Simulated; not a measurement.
A structure of Pt-slab on TaN(111), N-ended-slab (a run towards one local minimum of the spacing) (the planes next to the gap being N below and Pt above; layers strained to one cell) off equilibrium:

```
CELL_PARAMETERS angstrom
      5.41023     0.00000     0.00000
     -2.70511     4.68539     0.00000
      0.00000     0.00000    34.06000
ATOMIC_POSITIONS crystal
  N  0.33333 0.33333 0.26424
  N  0.66667 0.00000 0.26424
  N  0.00000 0.66667 0.26424
  Ta 0.33333 0.00000 0.30153
  Ta 0.66667 0.66667 0.30153
  Ta 0.00000 0.33333 0.30153
  N  0.00000 0.00000 0.33882
  N  0.33333 0.66667 0.33882
  N  0.66667 0.33333 0.33882
  Ta 0.33333 0.33333 0.37612
  Ta 0.66667 0.00000 0.37612
  Ta 0.00000 0.66667 0.37612
  N  0.33333 0.00000 0.41341
  N  0.66667 0.66667 0.41341
  N  0.00000 0.33333 0.41341
  Ta 0.00000 0.00000 0.45070
  Ta 0.33333 0.66667 0.45070
  Ta 0.66667 0.33333 0.45070
  N  0.33333 0.33333 0.48799
  N  0.66667 0.00000 0.48799
  N  0.00000 0.66667 0.48799
  Pt 0.00000 0.00000 0.53591
  Pt 0.00000 0.50000 0.53591
  Pt 0.50000 0.00000 0.53591
  Pt 0.50000 0.50000 0.53591
  Pt 0.83333 0.66667 0.60253
  Pt 0.83333 0.16667 0.60253
  Pt 0.33333 0.66667 0.60253
  Pt 0.33333 0.16667 0.60253
  Pt 0.66667 0.83333 0.66915
  Pt 0.66667 0.33333 0.66915
  Pt 0.16667 0.83333 0.66915
  Pt 0.16667 0.33333 0.66915
  Pt 0.00000 0.00000 0.73577
  Pt 0.00000 0.50000 0.73577
  Pt 0.50000 0.00000 0.73577
  Pt 0.50000 0.50000 0.73577
```

Calculation: PBE+D3(BJ) (plane waves to 420 eV, PAW). No spin–orbit coupling; the runs are not spin-polarised. Its k-point mesh 7×7×1, Fermi–Dirac width 0.05 eV. A dipole correction is on.

### Question
What forces act on the atoms (eV/Å, in the order given)?

### Answer
```tsv
atom	Fx	Fy	Fz
N1	0.003	-0.002	4.844
N2	0.000	0.003	4.844
N3	-0.003	-0.002	4.844
Ta4	-0.030	-0.020	-5.320
Ta5	-0.002	0.036	-5.320
Ta6	0.033	-0.016	-5.320
N7	0.000	0.000	0.245
N8	0.000	0.000	0.180
N9	0.000	0.000	0.198
Ta10	-0.022	0.037	0.392
Ta11	-0.021	-0.038	0.392
Ta12	0.044	0.001	0.392
N13	-0.141	0.014	0.217
N14	0.083	0.115	0.217
N15	0.058	-0.129	0.217
Ta16	0.000	0.000	2.214
Ta17	0.000	0.000	1.359
Ta18	0.000	0.000	1.553
N19	-0.484	-0.639	-5.915
N20	0.796	-0.100	-5.915
N21	-0.312	0.739	-5.915
Pt22	0.000	0.000	0.660
Pt23	0.042	-0.394	2.539
Pt24	-0.362	0.161	2.539
Pt25	0.321	0.233	2.539
Pt26	-0.282	0.029	0.201
Pt27	0.166	0.230	0.201
Pt28	0.000	0.000	0.483
Pt29	0.116	-0.259	0.201
Pt30	0.022	-0.063	-0.163
Pt31	0.000	0.000	-0.306
Pt32	0.044	0.051	-0.163
Pt33	-0.066	0.013	-0.163
Pt34	0.000	0.000	0.747
Pt35	-0.026	-0.004	0.762
Pt36	0.010	0.024	0.762
Pt37	0.016	-0.020	0.762
```
